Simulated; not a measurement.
Start of a relaxation of antimonene on antimonene on antimonene (facing Sb atop Sb, which symmetry holds and which is mostly a maximum against sliding; antimonene a predicted or substrate-bound sheet, here free):

```yaml
crystal:
  lattice:
    - [4.06908, 0.00000, 0.00000]
    - [-2.03454, 3.52392, 0.00000]
    - [0.00000, 0.00000, 29.62000]
  atoms:
    - { symbol: Sb, position: [0.33333, 0.66667, 0.30385] }
    - { symbol: Sb, position: [0.66667, 0.33333, 0.35922] }
    - { symbol: Sb, position: [0.66667, 0.33333, 0.47232] }
    - { symbol: Sb, position: [0.00000, 0.00000, 0.52768] }
    - { symbol: Sb, position: [0.00000, 0.00000, 0.64078] }
    - { symbol: Sb, position: [0.33333, 0.66667, 0.69615] }
```

Method: PBE+D3(BJ) (plane waves to 420 eV, PAW). No spin–orbit coupling. Its k-point mesh 9×9×1, Fermi–Dirac width 0.01 eV. A dipole correction is on.

Held fixed: the whole cell; free forces relaxed under 0.012 eV/Å.

**Question.** What does it relax into, and how much energy is released?

**Answer.** The energy falls by 0.159 eV, and the end has space group P-3m1, which the start had and the run cannot lower; the largest move of an atom within the cell is 0.606 Å (Sb1).

```yaml
crystal:
  lattice:
    - [4.06908, 0.00000, 0.00000]
    - [-2.03454, 3.52392, 0.00000]
    - [0.00000, 0.00000, 29.62000]
  atoms:
    - { symbol: Sb, position: [0.33333, 0.66667, 0.28339] }
    - { symbol: Sb, position: [0.66667, 0.33333, 0.33914] }
    - { symbol: Sb, position: [0.66667, 0.33333, 0.47209] }
    - { symbol: Sb, position: [0.00000, 0.00000, 0.52791] }
    - { symbol: Sb, position: [0.00000, 0.00000, 0.66086] }
    - { symbol: Sb, position: [0.33333, 0.66667, 0.71661] }
```
